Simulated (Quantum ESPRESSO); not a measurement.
## Input and output of a self-consistent single point for La3TaO7 (Cmmm, 11 atoms in the cell) (Quantum ESPRESSO)

Computed with PBEsol, GBRV 1.5 ultrasoft (PBESOL) pseudopotentials (plane waves; Quantum ESPRESSO).

This input was run:

```fortran
&control
 calculation = 'scf',
 prefix = 'run',
 outdir = './work',
 pseudo_dir = './',
 verbosity = 'high',
 tprnfor = .true.,
 tstress = .true.,
/
&system
 ibrav = 9,
 A = 7.5043120000,
 B = 10.8578380000,
 C = 3.8661640000,
 nat = 11,
 ntyp = 3,
 ecutwfc = 40,
 ecutrho = 320,
 occupations = 'fixed',
 nbnd = 48,
/
&electrons
 conv_thr = 1.0d-10,
 mixing_beta = 0.3,
/
ATOMIC_SPECIES
La   138.9055  la_pbesol_v1.uspp.F.UPF
Ta   180.9479  ta_pbesol_v1.uspp.F.UPF
O     15.9990  o_pbesol_v1.2.uspp.F.UPF
ATOMIC_POSITIONS crystal
La    0.0000000000    0.0000000000    0.0000000000
La   -0.5000000000    0.0000000000   -0.5000000000
La    0.0000000000    0.5000000000   -0.5000000000
Ta   -0.5000000000    0.5000000000    0.0000000000
O    -0.5000000000    0.5000000000   -0.5000000000
O    -0.4320700000    0.1855500000    0.0000000000
O    -0.5679300000    0.8144500000    0.0000000000
O    -0.1855500000    0.4320700000    0.0000000000
O    -0.8144500000    0.5679300000    0.0000000000
O    -0.1301200000    0.8698800000   -0.5000000000
O    -0.8698800000    0.1301200000   -0.5000000000
K_POINTS automatic
3 3 4  0 0 0
```

Log, with long lists cut:

```
     G-vector sticks info
     --------------------
     sticks:   dense  smooth     PW     G-vecs:    dense   smooth      PW
     Sum        3711    1861    549               102715    36313    5743

     bravais-lattice index     =            9
     lattice parameter (alat)  =      14.1811  a.u.
     unit-cell volume          =    1062.9213 (a.u.)^3
     number of atoms/cell      =           11
     number of atomic types    =            3
     number of electrons       =        88.00
     number of Kohn-Sham states=           48
     kinetic-energy cutoff     =      40.0000  Ry
     charge density cutoff     =     320.0000  Ry
     scf convergence threshold =      1.0E-10
     mixing beta               =       0.3000
     number of iterations used =            8  plain     mixing
     Exchange-correlation= SLA  PW   PSX  PSC
                           (   1   4  10   8   0   0   0)

     crystal axes: (cart. coord. in units of alat)
               a(1) = (   0.500000   0.723440   0.000000 )
               a(2) = (  -0.500000   0.723440   0.000000 )
               a(3) = (   0.000000   0.000000   0.515192 )

     reciprocal axes: (cart. coord. in units 2 pi/alat)
               b(1) = (  1.000000  0.691142 -0.000000 )
               b(2) = ( -1.000000  0.691142  0.000000 )
               b(3) = (  0.000000 -0.000000  1.941023 )

     ./la_pbesol_v1.uspp.F.UPF
     Pseudo is Ultrasoft + core correction, Zval = 11.0
     Using radial grid of  995 points,  8 beta functions with:
     Q(r) pseudized with  8 coefficients,  rinner =    1.700   1.700   1.700
                                                       1.700   1.700   1.700
                                                       1.700

     ./ta_pbesol_v1.uspp.F.UPF
     Pseudo is Ultrasoft + core correction, Zval = 13.0
     Using radial grid of  921 points,  7 beta functions with:
   [... lines left out ...]
                       cart. coord. in units 2pi/alat
        k(    1) = (   0.0000000   0.0000000   0.0000000), wk =   0.0555556
        k(    2) = (   0.0000000   0.0000000   0.4852557), wk =   0.1111111
        k(    3) = (   0.0000000   0.0000000  -0.9705113), wk =   0.0555556
        k(    4) = (  -0.3333333   0.2303808   0.0000000), wk =   0.2222222
        k(    5) = (  -0.3333333   0.2303808   0.4852557), wk =   0.4444444
        k(    6) = (  -0.3333333   0.2303808  -0.9705113), wk =   0.2222222
        k(    7) = (   0.0000000   0.4607616   0.0000000), wk =   0.1111111
        k(    8) = (   0.0000000   0.4607616   0.4852557), wk =   0.2222222
        k(    9) = (   0.0000000   0.4607616  -0.9705113), wk =   0.1111111
        k(   10) = (   0.6666667  -0.0000000   0.0000000), wk =   0.1111111
        k(   11) = (   0.6666667  -0.0000000   0.4852557), wk =   0.2222222
        k(   12) = (   0.6666667  -0.0000000  -0.9705113), wk =   0.1111111

     Dense  grid:   102715 G-vectors     FFT dimensions: (  72,  72,  45)

     Smooth grid:    36313 G-vectors     FFT dimensions: (  54,  54,  30)

     Initial potential from superposition of free atoms

     starting charge      87.9108, renormalised to      88.0000

     negative rho (up, down):  3.220E-01 0.000E+00
     Self-consistent Calculation

     iteration #  1     ecut=    40.00 Ry     beta= 0.30
     Davidson diagonalization with overlap

---- Real-time Memory Report at c_bands before calling an iterative solver
           962 MiB given to the printing process from OS
           132 MiB allocation reported by mallinfo(arena+hblkhd)
------------------
     ethr =  1.00E-02,  avg # of iterations =  2.0

     negative rho (up, down):  3.208E-01 0.000E+00

     total energy              =    -674.86441128 Ry
     estimated scf accuracy    <       4.01941782 Ry

     iteration #  2     ecut=    40.00 Ry     beta= 0.30
     Davidson diagonalization with overlap

---- Real-time Memory Report at c_bands before calling an iterative solver
          1030 MiB given to the printing process from OS
           145 MiB allocation reported by mallinfo(arena+hblkhd)
------------------
     ethr =  4.57E-03,  avg # of iterations =  2.0

     negative rho (up, down):  3.103E-01 0.000E+00

     total energy              =    -675.48717212 Ry
   [... lines left out ...]
     estimated scf accuracy    <       0.24216729 Ry

   [... 14 blocks of this kind left out ...]

     iteration # 18     ecut=    40.00 Ry     beta= 0.30
     Davidson diagonalization with overlap

---- Real-time Memory Report at c_bands before calling an iterative solver
          1040 MiB given to the printing process from OS
           154 MiB allocation reported by mallinfo(arena+hblkhd)
------------------
     ethr =  1.08E-12,  avg # of iterations =  2.2

     negative rho (up, down):  2.603E-01 0.000E+00

     total energy              =    -675.60840182 Ry
     estimated scf accuracy    <          1.4E-10 Ry

     iteration # 19     ecut=    40.00 Ry     beta= 0.30
     Davidson diagonalization with overlap

---- Real-time Memory Report at c_bands before calling an iterative solver
          1040 MiB given to the printing process from OS
           154 MiB allocation reported by mallinfo(arena+hblkhd)
------------------
     ethr =  1.54E-13,  avg # of iterations =  4.7

     negative rho (up, down):  2.603E-01 0.000E+00
     End of self-consistent calculation

          k = 0.0000 0.0000 0.0000 (  4569 PWs)   bands (ev):

   -56.5689 -23.2539 -23.2519 -23.2241 -19.4834 -19.1501 -19.1040  -7.6882
    -7.1089  -6.4216  -6.2737  -6.1166  -6.0442  -5.7244  -3.2598  -3.2346
    -2.8890  -2.7371  -2.7226  -2.6699  -2.1179  -1.7335  -0.4632   5.8389
     6.0174   6.4876   6.9217   7.0083   7.1036   7.3855   7.6754   7.8735
     8.0300   8.3769   8.9942   9.2526   9.5341   9.6404   9.6824   9.7000
     9.7769   9.8490   9.9402   9.9532  14.0393  14.1211  14.2091  14.8366

     occupation numbers
     1.0000   1.0000   1.0000   1.0000   1.0000   1.0000   1.0000   1.0000
     1.0000   1.0000   1.0000   1.0000   1.0000   1.0000   1.0000   1.0000
     1.0000   1.0000   1.0000   1.0000   1.0000   1.0000   1.0000   1.0000
     1.0000   1.0000   1.0000   1.0000   1.0000   1.0000   1.0000   1.0000
     1.0000   1.0000   1.0000   1.0000   1.0000   1.0000   1.0000   1.0000
     1.0000   1.0000   1.0000   1.0000   0.0000   0.0000   0.0000   0.0000

          k = 0.0000 0.0000 0.4853 (  4539 PWs)   bands (ev):

   -56.5688 -23.3204 -23.2505 -23.2206 -19.4098 -19.1347 -19.0595  -7.4776
    -6.9594  -6.6046  -6.4849  -6.2438  -6.1691  -5.8887  -3.1284  -3.0421
    -2.8696  -2.6852  -2.5652  -2.2611  -2.2216  -2.1765  -0.8287   6.4089
     6.4924   6.4950   6.6332   6.6424   6.7521   7.5203   7.6427   7.8432
     8.3945   8.8082   8.8713   8.9905   9.0305   9.2321   9.2922   9.3362
     9.6678   9.6707   9.7566   9.8256  14.2763  14.8355  15.2575  15.3476

     occupation numbers
     1.0000   1.0000   1.0000   1.0000   1.0000   1.0000   1.0000   1.0000
     1.0000   1.0000   1.0000   1.0000   1.0000   1.0000   1.0000   1.0000
     1.0000   1.0000   1.0000   1.0000   1.0000   1.0000   1.0000   1.0000
     1.0000   1.0000   1.0000   1.0000   1.0000   1.0000   1.0000   1.0000
     1.0000   1.0000   1.0000   1.0000   1.0000   1.0000   1.0000   1.0000
     1.0000   1.0000   1.0000   1.0000   0.0000   0.0000   0.0000   0.0000

   [... 10 blocks of this kind left out ...]

     highest occupied, lowest unoccupied level (ev):    10.1991   14.0104

   [... lines left out ...]
!    total energy              =    -675.60840182 Ry
   [... lines left out ...]

     negative rho (up, down):  2.603E-01 0.000E+00

     Forces acting on atoms (cartesian axes, Ry/au):

     atom    1 type  1   force =     0.00000000    0.00000000    0.00000000
     atom    2 type  1   force =     0.00000000    0.00000000    0.00000000
     atom    3 type  1   force =     0.00000000    0.00000000    0.00000000
     atom    4 type  2   force =     0.00000000    0.00000000    0.00000000
     atom    5 type  3   force =     0.00000000    0.00000000    0.00000000
     atom    6 type  3   force =     0.02631236   -0.01964138    0.00000000
     atom    7 type  3   force =    -0.02631236    0.01964138    0.00000000
     atom    8 type  3   force =     0.02631236    0.01964138    0.00000000
     atom    9 type  3   force =    -0.02631236   -0.01964138    0.00000000
     atom   10 type  3   force =     0.00000000    0.00883047    0.00000000
     atom   11 type  3   force =     0.00000000   -0.00883047    0.00000000

     Total force =     0.066846     Total SCF correction =     0.000008

     negative rho (up, down):  2.603E-01 0.000E+00
          total   stress  (Ry/bohr**3)                   (kbar)     P=      104.28
   0.00065678   0.00000000   0.00000000           96.62        0.00        0.00
   0.00000000   0.00066624   0.00000000            0.00       98.01        0.00
   0.00000000   0.00000000   0.00080353            0.00        0.00      118.20

   JOB DONE.
```

The run converged in 19 iterations.

The starting cell comes from a database of computed structures (which also holds hypothetical and non-ambient phases and stackings), without a prior relaxation at this level. Its lattice was rescaled by a random factor within 2.5 % of one. Spin-orbit coupling is off. With a pressure of about 10 GPa the cell is away from its equilibrium volume at this level.

Cost on one core of a shared machine: roughly 4 min.
